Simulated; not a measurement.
By LDA and PBEsol, the system below comes out a metal.

Given:

```yaml
crystal:
  lattice:
    - [2.72514, 0.00000, 0.00000]
    - [-1.36257, 2.36004, 0.00000]
    - [1.36257, 0.78668, 2.22507]
  atoms:
    - { symbol: Ir, position: [0.00000, 0.00000, 0.00000] }
```

Space group of this cell: Fm-3m, fcc (Cu type). The cell is taken as given; by PBEsol its mean pressure is -6.8 GPa.

The current runs along the normal of the first two printed vectors, the (111) plane. All runs by the program, plane waves and PAW, without spin-orbit coupling; the base is PBEsol.

| run | mean pressure (GPa) | G/A, both spins (10¹⁵ S/m²) |
|---|---|---|
| base | -6.8 | 1.88 |
| all lengths scaled by 0.98 | 18.2 | … |
| all lengths scaled by 1.02 | -24.7 | 1.83 |
| lda in place of pbesol | -12.5 | 1.88 |
| lengths across the current scaled by 0.98, ions clamped | 9.3 | 1.99 |
| lengths across the current scaled by 1.02, ions clamped | -19.2 | 1.83 |

Problem. Complete the blank.

Solution. 
- all lengths scaled by 0.98, G/A, both spins (10¹⁵ S/m²): 1.96
